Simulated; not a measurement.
Start from Mg₂Ge in the anti-fluorite structure (space group Fm-3m, No. 225; a = 6.364 Å).

Levels (PAW): PBEsol (420 eV, without spin-orbit coupling); r2SCAN (500 eV, no spin-orbit coupling); HSE06 (420 eV, no SOC).

At the geometry relaxed with PBEsol, these levels gave the following band gaps, in shuffled order: (a) 0.44 eV, (b) 0.08 eV, (c) 0.51 eV.

Task: Match each gap to its level.

Result: (a) r2SCAN; (b) PBEsol; (c) HSE06.

Single points use the geometry relaxed with PBEsol. HSE06 gaps are upper bounds (no full band path). Stability against distortions was not tested. The zero or small gap of Mg2Ge can change with the level of theory.
